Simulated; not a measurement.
The reference is WSe2 in the 2H-MoS2 type structure (space group P6_3/mmc, No. 194; layered, stacked along the Cartesian z axis).

```yaml
crystal:
  lattice:
    - [3.29952, 0.00000, 0.00000]
    - [-1.64976, 2.85747, 0.00000]
    - [0.00000, 0.00000, 13.14745]
  atoms:
    - { symbol: W, position: [0.33333, 0.66667, 0.25000] }
    - { symbol: W, position: [0.66667, 0.33333, 0.75000] }
    - { symbol: Se, position: [0.33333, 0.66667, 0.62334] }
    - { symbol: Se, position: [0.66667, 0.33333, 0.12334] }
    - { symbol: Se, position: [0.66667, 0.33333, 0.37666] }
    - { symbol: Se, position: [0.33333, 0.66667, 0.87666] }
```

Cartesian axes are those of the cell as printed.

Calculations: plane-wave PAW DFT at the r2SCAN+rVV10 level (unnamed code 500 eV), no SOC, earlier PAW set.

Strains are applied to the cell and any free atomic positions relax; under biaxial strain the out-of-plane vector relaxes too.

One change was made to it. Results:

```json
[
 {"quantity": "band gap", "base": "1.12 eV", "after": "1.19 eV"},
 {"quantity": "valence-band top at Γ (three highest levels, from the VBM)", "base": "0.00, -1.06, -1.29 eV", "after": "0.00, -1.15, -1.30 eV"},
 {"quantity": "volume per atom", "base": "20.66 Å³", "after": "20.08 Å³"},
 {"quantity": "gap character", "base": "indirect, Γ → k = (0.182, 0.182, 0) in the run's primitive reciprocal basis", "after": "indirect, Γ → the same point on the Γ–K line"}
]
```

Q: What was done to the base?
A) uniaxial strain ε_zz = −1.06 %
B) isotropic strain +1.90 %
C) biaxial strain −0.64 %, plane normal [001], relaxed out of plane
D) isotropic strain +1.22 %
E) biaxial strain −1.83 %, plane normal [001], relaxed out of plane

A: E, biaxial strain −1.83 %, plane normal [001], relaxed out of plane. For comparison, the valence-band top at Γ in the other runs: isotropic strain +1.22 % gives 0.00, -0.93, -1.32 eV; uniaxial strain ε_zz = −1.06 % gives 0.00, -1.11, -1.22 eV; isotropic strain +1.90 % gives 0.00, -0.86, -1.34 eV; biaxial strain −0.64 %, plane normal [001], relaxed out of plane gives 0.00, -1.10, -1.31 eV.

With W present, leaving out spin-orbit coupling can change the band edges. Stability against distortions was not tested.
